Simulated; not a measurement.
Several settings converged on the (110) slab of InAs (cut from a parent of space group no. 216; 8 atoms in the cell)

```yaml
crystal:
  lattice:
    - [6.04182, 0.00000, 0.00000]
    - [0.00000, 4.27221, 0.00000]
    - [0.00000, 0.00000, 20.40828]
  atoms:
    - { symbol: As, position: [0.25000, 0.25000, 0.34300] }
    - { symbol: As, position: [0.75000, 0.75000, 0.44767] }
    - { symbol: As, position: [0.25000, 0.25000, 0.55233] }
    - { symbol: As, position: [0.75000, 0.75000, 0.65700] }
    - { symbol: In, position: [0.00000, 0.25000, 0.44767] }
    - { symbol: In, position: [0.50000, 0.75000, 0.34300] }
    - { symbol: In, position: [0.00000, 0.25000, 0.65700] }
    - { symbol: In, position: [0.50000, 0.75000, 0.55233] }
```

Base method: LDA (PW92), PAW files made with PBE (plane waves).

Base settings: basis.ecutwfc = 420 eV; kpoints.mp_grid.grid = 2 3 1; hamiltonian.xc = lda; hamiltonian.pseudopotentials = {kind: paw} (the program's default PAW files); scf.occupations.method = fermi_dirac; scf.occupations.width = 0.05 eV.

The count of work is k-points × plane waves × bands × iterations; it is no time. Core times come from one kind of shared machine, to one figure; runs under 30 s give none.

**The vacuum**

The mesh stays at the base's, so the ladder's end is converged at best in this setting alone.

Only quantities that move along the ladder and can be compared are tabulated; the gap is left out on so coarse a mesh.

| vacuum between outermost atoms (Å) | free energy less the last step's (meV/atom) | largest difference of a force vector from the last step's (eV/Å) | count of work / last |
|---|---|---|---|
| 3.0 | -121.66 | 1.628 | 0.26 |
| 4.0 | -14.31 | 0.404 | 0.28 |
| 5.0 | 1.72 | 0.075 | 0.35 |
| 6.0 | 1.25 | 0.028 | 0.38 |
| 7.0 | 0.43 | 0.009 | 0.45 |
| 8.0 | 0.12 | 0.003 | 0.39 |
| 10.0 | 0.01 | 0.000 | 0.45 |
| 12.0 | 0.00 | 0.000 | 0.51 |
| 14.0 | 0.00 | 0.000 | 0.56 |
| 17.0 | 0.00 | 0.000 | 0.64 |
| 20.0 | 0.00 | 0.000 | 0.72 |
| 25.0 | 0.00 | 0.000 | 0.86 |
| 30.0 | 0.00 | 0.000 | 1.0 |

Smallest vacuum between outermost atoms (Å) that holds the free energy within 5 meV/atom of the last step, with all finer ones: 5.0, at 0.35 of the last step's count of work; the step before is off by 14 meV/atom.

Smallest vacuum between outermost atoms (Å) that holds the forces within 0.01 eV/Å of the last step, with all finer ones: 7.0, at 0.45 of the last step's count of work; the step before is off by 0.028 eV/Å.

**The k-point mesh**

Only quantities that move along the ladder and can be compared are tabulated.

| kpoints.mp_grid.grid | free energy less the last step's (meV/atom) | largest difference of a force vector from the last step's (eV/Å) | count of work / last | core time / last (rough) |
|---|---|---|---|---|
| 1 2 1 | 126.33 | 0.522 | 0.042 | – |
| 2 2 1 | 142.59 | 0.253 | 0.083 | – |
| 2 3 1 | 37.29 | 0.058 | 0.083 | – |
| 3 4 1 | 12.09 | 0.031 | 0.12 | – |
| 4 5 1 | 3.92 | 0.020 | 0.19 | – |
| 4 6 1 | 1.31 | 0.011 | 0.25 | – |
| 5 7 1 | 0.53 | 0.007 | 0.25 | – |
| 6 8 1 | 0.25 | 0.003 | 0.42 | 0.3 |
| 7 9 1 | 0.14 | 0.002 | 0.42 | 0.4 |
| 8 11 1 | 0.02 | 0.001 | 0.62 | 0.5 |
| 9 12 1 | 0.01 | 0.000 | 0.73 | 0.6 |
| 10 15 1 | 0.00 | 0.000 | 1.0 | 1 |

Coarsest kpoints.mp_grid.grid that holds the free energy within 2 meV/atom of the last step, with all finer ones: 4 6 1, at 0.25 of the last step's count of work; the step before is off by 3.9 meV/atom.

Coarsest kpoints.mp_grid.grid that holds the forces within 0.01 eV/Å of the last step, with all finer ones: 5 7 1, at 0.25 of the last step's count of work; the step before is off by 0.011 eV/Å.

**The plane-wave cutoff**

The mesh stays at the base's, so the ladder's end is converged at best in this setting alone.

Only quantities that move along the ladder and can be compared are tabulated; the gap is left out on so coarse a mesh.

| basis.ecutwfc | free energy less the last step's (meV/atom) | largest difference of a force vector from the last step's (eV/Å) | count of work / last |
|---|---|---|---|
| 210 eV | 3430.01 | 0.147 | 0.12 |
| 250 eV | 616.00 | 0.049 | 0.16 |
| 295 eV | 67.79 | 0.011 | 0.21 |
| 355 eV | 3.16 | 0.001 | 0.28 |
| 420 eV | 1.00 | 0.000 | 0.35 |
| 505 eV | 0.46 | 0.000 | 0.46 |
| 630 eV | 0.09 | 0.000 | 0.65 |
| 840 eV | 0.00 | 0.000 | 1.0 |

Coarsest basis.ecutwfc that holds the forces within 0.01 eV/Å of the last step, with all finer ones: 355 eV, at 0.28 of the last step's count of work; the step before is off by 0.011 eV/Å.

Coarsest basis.ecutwfc that holds the free energy within 5 meV/atom of the last step, with all finer ones: 355 eV, at 0.28 of the last step's count of work; the step before is off by 68 meV/atom.

On the base run: the starting cell has typed, rounded lattice constants, without a prior relaxation at this level. The slab is cut from that crystal, and its faces are unrelaxed. Its lattice was rescaled by up to half a per cent. Spin polarisation is off, though cut faces can carry moments; a gap of a slab can lie between surface states. In the base run, forces exceed 1 eV/Å.

Keys are those of the program.
